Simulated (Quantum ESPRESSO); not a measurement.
Checking a run of Quantum ESPRESSO on LaAu2 (Imma, 6 atoms in the cell). The aim is a self-consistent single point with DFT, PBEsol, plane waves, GBRV 1.5 ultrasoft (PBESOL) pseudopotentials.

Cell that was meant: a = 6.0896 Å, b = 6.0896 Å, c = 6.0896 Å, α = 75.72°, β = 93.45°, γ = 46.12°.

Part of the input:

```fortran
    ecutrho = 320,
    occupations = 'smearing',
    smearing = 'mp',
    degauss = 0.1,
/
&ELECTRONS
    conv_thr = 1.0d-10,
```

Output, abridged:

```
     G-vector sticks info
     --------------------
     sticks:   dense  smooth     PW     G-vecs:    dense   smooth      PW
   [... lines left out ...]
        k(    2) = (   0.0000000  -0.1276435   0.1142879), wk =   0.0640000
        k(    3) = (   0.0000000  -0.2552869   0.2285758), wk =   0.0640000
   [... 24 lines left out ...]

     Dense  grid:    97069 G-vectors     FFT dimensions: (  72,  72,  72)

     Smooth grid:    34353 G-vectors     FFT dimensions: (  48,  48,  48)

     Initial potential from superposition of free atoms

     starting charge      65.9408, renormalised to      66.0000

     negative rho (up, down):  1.530E-01 0.000E+00
     Self-consistent Calculation

     iteration #  1     ecut=    40.00 Ry     beta= 0.30

     negative rho (up, down):  1.104E-01 0.000E+00

     total energy              =    -663.23094447 Ry
     estimated scf accuracy    <       1.56861424 Ry

     iteration #  2     ecut=    40.00 Ry     beta= 0.30

     negative rho (up, down):  1.146E-01 0.000E+00

     total energy              =    -663.71235459 Ry
     estimated scf accuracy    <       0.12617685 Ry

     iteration #  3     ecut=    40.00 Ry     beta= 0.30

     negative rho (up, down):  1.297E-01 0.000E+00

     total energy              =    -663.68307363 Ry
     estimated scf accuracy    <       0.06608278 Ry

   [... 23 blocks of this kind left out ...]

     iteration # 27     ecut=    40.00 Ry     beta= 0.30

     negative rho (up, down):  1.318E-01 0.000E+00

     total energy              =    -663.70545035 Ry
     estimated scf accuracy    <       0.00000001 Ry

     iteration # 28     ecut=    40.00 Ry     beta= 0.30

     negative rho (up, down):  1.318E-01 0.000E+00
     End of self-consistent calculation

     the Fermi energy is    12.4562 ev

!    total energy              =    -663.70545021 Ry
     estimated scf accuracy    <          5.8E-11 Ry
     smearing contrib. (-TS)   =       0.00384029 Ry
     internal energy E=F+TS    =    -663.70929050 Ry

     convergence has been achieved in  28 iterations

     negative rho (up, down):  1.318E-01 0.000E+00

     Forces acting on atoms (cartesian axes, Ry/au):

     atom    1 type  1   force =     0.00000000   -0.00000000    0.00335797
     atom    2 type  1   force =     0.00000000    0.00000000   -0.00335797
     atom    3 type  2   force =     0.00000000   -0.00097995    0.00051883
     atom    4 type  2   force =     0.00000000    0.00097995   -0.00051883
   [... lines left out ...]
     Total force =     0.005241     Total SCF correction =     0.000003
   [... lines left out ...]

     negative rho (up, down):  1.318E-01 0.000E+00
          total   stress  (Ry/bohr**3)                   (kbar)     P=      -56.12
  -0.00038684   0.00000000  -0.00000000          -56.91        0.00       -0.00
  -0.00000000  -0.00035463   0.00000000           -0.00      -52.17        0.00
  -0.00000000   0.00000000  -0.00040299           -0.00        0.00      -59.28

   JOB DONE.
```

Q: Can these results be used? Check the input.

A: The run is not sound. The fault is a smearing width that is far too large. A width of 0.1 Ry, more than an electronvolt, spreads the occupations far across the Fermi level, and the free energy and its derivatives carry a smearing term. To fix it, use a width small against the band features, with a k-mesh dense enough for it. The run converged in 28 iterations without an error; against the sound input the free energy rises by 5.4 meV/atom, the pressure goes from -5.34 to -5.61 GPa and the largest force goes from 0.066 to 0.086 eV/Å. The full log also holds: “c_bands:  2 eigenvalues not converged”.

The sound input it was made from differs as follows (other fixes are possible):
```diff
-    degauss = 0.1,
+    degauss = 0.0036749,
```

With that input, the run converged in 18 iterations: free energy E − TS -9030.2052 eV; Fermi level (on the code's own zero) 12.59 eV; pressure -5.34 GPa; largest force (vector length) 0.066 eV/Å (DFT, PBEsol, plane waves, GBRV 1.5 ultrasoft (PBESOL) pseudopotentials).

On the sound input: the starting cell comes from a database of computed structures (which also holds hypothetical and non-ambient phases and stackings), without a prior relaxation at this level. Its lattice was rescaled by a random factor within 2.5 % of one. Spin-orbit coupling is off. Both runs use a 5 × 5 × 5 k-mesh whose convergence was not tested, so part of the differences between them may come from the mesh at the narrow width. With a pressure of about -5 GPa the cell is away from its equilibrium volume at this level.
